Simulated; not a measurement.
Abridged output:

```
Relaxation: its limit of steps is 50 (relax.max_steps)
Pseudopotential: Cu, paw, valence charge 19
Crystal: 1 atoms, lattice volume = 11.657 Å³
Basis set: ecut = 420 eV, 247 PW (Γ), exchange–correlation on 36×36×36 points (8 copies of the dense FFT grid, shifted against one another)
Bands: 14, of which v1, the nominal top of the filled ones, is band 10 counted from 1 (9 counted from 0)
Symmetry: 12 space group operations
k-points: 2736 of 29791
Functional: x = pbe(κ = 0.804, μ = 0.2195149727645171), c = pbe(β = 0.06672455060314922)
SCF iter   1: F=—  HF=-6625.172920 eV  |F-HF|=—  |Δ(HF+E_count)|=         —  Δρ=8.05e-4  dr2=2.23e-5  ethr=1.77e-3  ⟨swp⟩=5.3  Hψ=191401  notcnv=0
SCF iter   2: F=—  HF=-6625.173042 eV  |F-HF|=—  |Δ(HF+E_count)|=   1.22e-4  Δρ=3.87e-4  dr2=4.19e-6  ethr=1.17e-7  ⟨swp⟩=2.9  Hψ=94308  notcnv=0
SCF 1 converged in 6 iterations: F = -6625.173057 eV  dr2 = 2.32e-12
relax step   1: F+E_penalty+E_count = -6625.17305693 eV  Δ(F+E_penalty+E_count) = +0.000e0 eV  max|allowed force component| = 0.000e0 eV/Å  Δτ_max = 0.0000 Å  P = +3.919 GPa  Ω = 11.657 Å³  fix = [a, b, gamma]  reactions: a +5.406, b +5.406 GPa  (6 SCF iters, dr2 threshold 1.00e-7 eV, accepted)
[... steps on the carried basis left out ...]
relax step   3: F+E_penalty+E_count = -6625.17315038 eV  Δ(F+E_penalty+E_count) = -2.524e-5 eV  max|allowed force component| = 0.000e0 eV/Å  Δτ_max = 0.0000 Å  P = +3.376 GPa  Ω = 11.700 Å³  energy of the carried Pulay correction = -3.345e-5 eV  fix = [a, b, gamma]  reactions: a +5.060, b +5.060 GPa  (6 SCF iters, dr2 threshold 1.00e-7 eV, accepted)
Crystal: 1 atoms, lattice volume = 11.700 Å³
SCF iter   1: F=—  HF=-6625.173184 eV  |F-HF|=—  |Δ(HF+E_count)|=         —  Δρ=1.11e-5  dr2=2.02e-9  ethr=1.30e-10  ⟨swp⟩=4.1  Hψ=333102  notcnv=0
SCF iter   2: F=—  HF=-6625.173183 eV  |F-HF|=—  |Δ(HF+E_count)|=   8.34e-7  Δρ=6.35e-6  dr2=1.62e-9  ethr=1.06e-11  ⟨swp⟩=2.0  Hψ=61740  notcnv=0
SCF 4 converged in 9 iterations: F = -6625.173183 eV  dr2 = 2.49e-21
SCF converged after 9 iterations
Free energy (F): -6625.173183 eV
Internal energy: -6625.163114 eV  (E = F + TS)
E sigma→0 (E₀):  -6625.168148 eV
Entropy (-TS):   -0.010069 eV (-10.069 meV/atom)
Fermi energy:    16.995533 eV
--- Forces (eV/Å), atoms counted from 1 ---
  atom   1  Cu     0.00000000     0.00000000     0.00000000
--- Stress (GPa, compression-positive) ---
        5.057834      -0.000000      -0.000000
       -0.000000       5.057834       0.000000
        0.000000       0.000000       0.000197
  P = ⅓ Tr σ = 3.3720 GPa (33.720 kbar)
--- Relaxed structure (3 steps of the walk, 3 accepted, 1 SCFs on fresh bases) ---
  cell:  # Å, volume = 11.7002 Å³
    - [2.5238445909942575, 5.899684976897294e-51, 2.858308716455636e-34]
    - [1.2619222954971288, 2.185713531004973, -6.956387963962929e-17]
    - [1.2619222954971288, -0.7285711770016577, 2.120976735357013]
  atoms:
    - { symbol: Cu, position: [0.0, 0.0, 0.0] }
```

What was computed, and what are the main results?

Cu, 1 atom in the cell, with PBE, scalar-relativistic without spin-orbit coupling. The last SCF converged to F = -6625.173183 eV, or -6625.1732 eV per atom, at a pressure of 3.37 GPa. The total energy compares only with runs of the same code, potentials and settings.

The cells carry an imposed strain or load. Whether these cells are dynamically stable was not tested. All final runs are without spin polarisation. The cell was made from Cu in the fcc (Cu type) structure (space group Fm-3m, No. 225) by this change: biaxial strain −1.67 %, plane normal [111], relaxed out of plane.

Keys are those of the program.
